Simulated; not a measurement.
A structure of (SiC)3/(GaN)11 zinc blende (110) superlattice on GaN (GaN held in this type, which need not be the stable form) off equilibrium:

```xyz
28
Lattice="3.2163 0.0000 0.0000 0.0000 4.5485 0.0000 0.0000 0.0000 22.2079" Properties=species:S:1:pos:R:3 pbc="T T T"
Si     0.0000     0.0000     0.0000
C      1.6082     1.1371     0.0000
Si     1.6082     2.2743     1.5060
C      0.0000     3.4114     1.5060
Si     0.0000     0.0000     3.0120
C      1.6082     1.1371     3.0120
Ga     1.6082     2.2743     4.5691
N      0.0000     3.4114     4.5691
Ga     0.0000     0.0000     6.1773
N      1.6082     1.1371     6.1773
Ga     1.6082     2.2743     7.7855
N      0.0000     3.4114     7.7855
Ga     0.0000     0.0000     9.3936
N      1.6082     1.1371     9.3936
Ga     1.6082     2.2743    11.0018
N      0.0000     3.4114    11.0018
Ga     0.0000     0.0000    12.6100
N      1.6082     1.1371    12.6100
Ga     1.6082     2.2743    14.2181
N      0.0000     3.4114    14.2181
Ga     0.0000     0.0000    15.8263
N      1.6082     1.1371    15.8263
Ga     1.6082     2.2743    17.4345
N      0.0000     3.4114    17.4345
Ga     0.0000     0.0000    19.0426
N      1.6082     1.1371    19.0426
Ga     1.6082     2.2743    20.6508
N      0.0000     3.4114    20.6508
```

Computed with PBE (plane waves to 420 eV, PAW). Scalar-relativistic, without spin–orbit coupling. Its k-point mesh 7×5×1, Fermi–Dirac width 0.01 eV.

What forces act on the atoms (eV/Å, in the order given), and what is the pressure?


```tsv
atom	Fx	Fy	Fz
Si1	0.000	0.346	-0.972
C2	0.000	-1.827	0.566
Si3	0.000	-0.074	0.000
C4	0.000	-0.802	0.000
Si5	0.000	0.346	0.972
C6	0.000	-1.827	-0.566
Ga7	0.000	-0.024	0.606
N8	0.000	1.618	-1.043
Ga9	0.000	0.223	0.160
N10	0.000	0.161	0.309
Ga11	0.000	-0.093	0.006
N12	0.000	0.009	-0.084
Ga13	0.000	0.030	0.015
N14	0.000	0.004	0.029
Ga15	0.000	-0.012	0.001
N16	0.000	-0.001	-0.010
Ga17	0.000	0.009	0.000
N18	0.000	0.001	0.000
Ga19	0.000	-0.012	-0.001
N20	0.000	-0.001	0.010
Ga21	0.000	0.030	-0.015
N22	0.000	0.004	-0.029
Ga23	0.000	-0.093	-0.006
N24	0.000	0.009	0.084
Ga25	0.000	0.223	-0.160
N26	0.000	0.161	-0.309
Ga27	0.000	-0.024	-0.606
N28	0.000	1.618	1.043
```

Pressure: -1.98 GPa.
